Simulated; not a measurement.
Mg on the 1x1 (100) surface of rock-salt TiN (cut with top plane N + Ti), one in a 2x1 cell, started at the site 'hollow N-N-Ti-Ti'

Host crystal: rock-salt TiN, a metal or without a clear band gap (PBE).

Computed with PBE (plane waves to 420 eV, PAW).

Slab: 17 atoms, 6.5 Å thick at the start under the adsorbate (thin: gaps and levels are the slab's own); k 5x10x1, smearing 0.1 eV, dipole-corrected; 8 atoms held, the rest relaxed; start symmetry kept, larger cells not searched; no spin, no spin-orbit, no U, no dispersion correction. At the end it is still in the hollow, bonded to 2 Ti; with its periodic images it forms a row of Mg atoms 3.00 Å apart. In PBE this state lies 0.28 eV over the lowest of the starts that converged ('top N').

```json
{
 "adsorption energy against an atom of hcp Mg": "0.59 eV",
 "work_function_of_the_top_face": "3.10 eV",
 "change_of_the_work_function": "0.28 eV",
 "change_of_the_step_from_the_bottom_to_the_top_vacuum_level_against_the_clean_slab": "0.26 eV",
 "energy_released_by_relaxation": "0.039 eV",
 "height of the binding atom over the mean of the host atoms within 0.3 Å of the top one": "2.410 Å",
 "nearest_host_atoms_of_the_binding_atom": "N at 2.77 Å, N at 2.77 Å, Ti at 2.92 Å, Ti at 2.92 Å",
 "largest_move_of_a_host_atom": "0.03 Å",
 "cost": "about 5 core-minutes (a rough figure)"
}
```

A negative adsorption energy means that the adsorbate is more stable on the surface than in its reference.
